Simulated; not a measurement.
Start of a relaxation of fcc Pd (1 1 1) on zinc-blende InSb (1 1 1) (film strained to the substrate, started from cuts of the bulks and a machine-learned relaxation; slabs In4Sb4 and Pd12, which can lie off the formulas), prepared with a machine-learned potential:

```xyz
20
Lattice="4.6934 0.0000 0.0364 2.3467 4.0646 0.0077 -0.9677 0.6103 25.6454" Properties=species:S:1:pos:R:3 pbc="T T T"
In     4.1242     0.4278     3.8948
In     1.8840     1.6389     7.7272
In     4.3615     2.9891    11.5745
In     1.0225     4.3375    15.2928
Sb     4.5861    -0.3096     1.0506
Sb     1.7800     1.7651     4.8708
Sb     4.2192     2.9996     8.6933
Sb     2.0186     4.3485    12.5335
Pd     2.7955     4.3622    17.4126
Pd     2.7691     1.6710    17.5424
Pd     5.1151     2.9885    17.5709
Pd     4.3280     1.6600    19.8914
Pd     1.9827     3.0341    19.8654
Pd     4.3204     4.3807    19.8763
Pd     3.5205     3.0265    22.2356
Pd     5.8546     4.3888    22.2734
Pd     1.1735     1.6882    22.2237
Pd     2.7473     4.3842    24.5354
Pd     2.6890     1.7044    24.6687
Pd     5.0316     2.9941    24.6877
```

These are PBE (plane waves to 420 eV, PAW) values and carry that method's errors. Scalar-relativistic, without spin–orbit coupling; the runs are not spin-polarised. Its k-point mesh 8×8×1, Fermi–Dirac width 0.05 eV.

Held fixed: cell quantities a, b, gamma; free forces relaxed under 0.04 eV/Å.

### Question
What does it relax into, and how much energy is released?

### Answer
The energy falls by 0.192 eV, and the end has space group P1.

```xyz
20
Lattice="4.6923 0.0005 0.1074 2.3467 4.0646 0.0061 -0.5793 0.3760 25.6416" Properties=species:S:1:pos:R:3 pbc="T T T"
In     4.2890     0.0244     3.9879
In     1.8512     1.4276     7.7541
In     4.1098     2.8275    11.6184
In     1.6903     4.2125    15.3702
Sb     4.3653    -0.0920     1.0364
Sb     1.9211     1.3884     4.8601
Sb     4.1751     2.7943     8.7416
Sb     1.7418     4.1925    12.5056
Pd     3.2397     4.2124    17.5190
Pd     3.2034     1.5245    17.5670
Pd     5.5516     2.8379    17.5861
Pd     4.7243     1.5319    19.9640
Pd     2.3764     2.8889    19.8963
Pd     4.7245     4.2417    19.9324
Pd     3.8890     2.9147    22.2868
Pd     6.2348     4.2676    22.3052
Pd     1.5403     1.5592    22.2489
Pd     3.0775     4.2957    24.6177
Pd     3.0371     1.6094    24.6352
Pd     5.3852     2.9199    24.6983
```
